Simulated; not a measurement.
Data:

```yaml
crystal:
  lattice:
    - [3.04757, 0.00000, 0.00000]
    - [1.52378, 6.14023, 0.00000]
    - [0.00000, 1.38413, 5.65035]
  atoms:
    - { symbol: Ga, position: [0.34116, 0.31768, 0.68527] }
    - { symbol: Ga, position: [0.65884, 0.68232, 0.31473] }
    - { symbol: Ga, position: [0.90953, 0.18094, 0.20521] }
    - { symbol: Ga, position: [0.09047, 0.81906, 0.79479] }
    - { symbol: O, position: [0.50353, 0.99294, 0.74334] }
    - { symbol: O, position: [0.49647, 0.00706, 0.25666] }
    - { symbol: O, position: [0.82663, 0.34674, 0.43677] }
    - { symbol: O, position: [0.17337, 0.65326, 0.56323] }
    - { symbol: O, position: [0.16450, 0.67100, 0.10915] }
    - { symbol: O, position: [0.83550, 0.32900, 0.89085] }
```

Space group of this cell: C2/m. The cell is taken as given; by r2SCAN its mean pressure is -1.5 GPa.

All values below come from r2SCAN (plane waves, PAW).

The current runs along the normal of the first two printed vectors; no spin-orbit coupling. Scaled by the factor s: the length along the current (ions clamped). Meshes 10×10×6 and 10×6 across the current in all rows.

| s | mean pressure (GPa) | slowest mid-gap decay constant κ (1/Å) |
|---|---|---|
| 0.97 | 5.3 | 0.239 |
| 1.00 | -1.5 | 0.228 |
| 1.03 | -7.0 | ? |

Question: Take the slope of the slowest mid-gap decay constant κ against ln s from the two given rows, extrapolate to s = 1.03, and say what the run there gives.

Answer: Slope = (0.239 − 0.228) / ln 0.97 = -0.361 1/Å. The line gives 0.228 + (-0.361) × ln 1.03 = 0.217 1/Å. The run gives 0.214 1/Å, slightly under the line.
